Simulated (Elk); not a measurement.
Several settings converged on KCl (I4mm, 2 atoms in the cell)

```
KCl
1.0
    0.00000     3.13557     3.13557
    3.13557     0.00000     3.13557
    3.13557     3.13557     0.00000
K Cl
1 1
Direct
  0.00797   0.00797   0.99203
  0.50000   0.50000   0.50000
```

Base method: PBE, all-electron FP-LAPW, Elk's shipped species files, LAPW+lo basis in Elk 10.2.4.

Base settings: xctype = 20; rgkmax = 8; stype = 3; swidth = 0.000734986 Ha; ngridk = 3 3 3; gmaxvr = 16 1/bohr; nxoapwlo = 1.

**The density cutoff**

The second cell is the first with its lattice scaled by 0.98.

The mesh stays at the base's, so the ladder's end is converged at best in this setting alone.

Only quantities that move along the ladder and can be compared are tabulated.

```csv
gmaxvr,free energy less the last step's (meV/atom),energy of the compressed cell less the first (meV/atom)
7 1/bohr,-4.02,19.36
7.8 1/bohr,-0.44,19.45
8.5 1/bohr,0.91,18.58
9.8 1/bohr,0.25,18.70
11 1/bohr,0.36,18.71
13.9 1/bohr,0.35,18.49
16 1/bohr,0.00,18.91
```

Coarsest gmaxvr that holds the free energy within 1 meV/atom of the last step, with all finer ones: 7.8 1/bohr; the step before is off by 4.0 meV/atom.

Coarsest gmaxvr that holds the energy of the compressed cell less the first within 0.5 meV/atom: not settled: the last two steps still differ by 0.42 meV/atom, over half the tolerance, so the ladder does not show it.

The energy difference between the two cells stays within 1 meV/atom of the last step's from 7 1/bohr on, the total only from 7.8 1/bohr on: much of the error is common to both cells and cancels.

**The setting gmaxvr**

The mesh stays at the base's, so the ladder's end is converged at best in this setting alone.

Only quantities that move along the ladder and can be compared are tabulated.

```csv
gmaxvr,free energy less the last step's (meV/atom)
8 1/bohr,0.88
10 1/bohr,0.33
12 1/bohr,0.31
14 1/bohr,0.45
16 1/bohr,0.09
20 1/bohr,0.04
24 1/bohr,0.00
```

Coarsest gmaxvr that holds the free energy within 0.5 meV/atom of the last step, with all finer ones: 10 1/bohr; the step before is off by 0.88 meV/atom.

On the base run: the starting cell has typed, rounded lattice constants, without a prior relaxation at this level. Its lattice was rescaled by up to half a per cent. One atom was moved a little off its site on purpose. Values depend on the basis (sphere radii, cutoffs, local orbitals), which need not be converged.

Left out of this page: 2 runs of the series outside the window shown, repeating another row's setting, or not comparable.
